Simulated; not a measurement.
# fcc Al: the defect V_Al+Rh_Al

All values below come from PBE, PAW (plane waves to 420 eV). Details: 108-site cell; 4×4×4 shifted k-points; start: the Al site; Al 2.86 Å away; energies good to tenths of an eV; the relaxation kept the symmetry of the starting site; relaxed from one start, so a lower configuration may exist.

Neighbours after relaxation, in Å: of the emptied site: Al 2.68, Al 2.68, Al 2.68, Al 2.68, Al 2.78, Al 2.78, Al 2.79, Al 2.79 (the shell may go on); of the Rh atom: Al 2.67, Al 2.72, Al 2.72, Al 2.72, Al 2.72, Al 2.77, Al 2.77, Al 2.77 (the shell may go on).

Formation energies E_f are those of the neutral cell. Chemical conditions: host crystal and elements as references (Δμ(Al) = 0.00 eV, Δμ(Rh) = 0.00 eV; Rh taken from its element, since no compound that bounds it was computed at this level; only phases computed here count, gases as isolated molecules at 0 K). Reference phases: Al: fcc Al, Rh: fcc Rh.

The name describes the start; the neighbours show where the atoms ended.

```json
[
 {"charge": "0", "moment (μB)": "not spin-polarised", "point group": "C2v", "largest move off a lattice site (Å)": "0.21", "E_f, host crystal and elements as references (eV)": "-1.57"}
]
```

Point groups are those of the whole cell at tolerances of 0.03 and 0.1 Å ("near" where only the looser one holds); none is given for unsettled states.

All states together cost roughly 70 core-minutes.
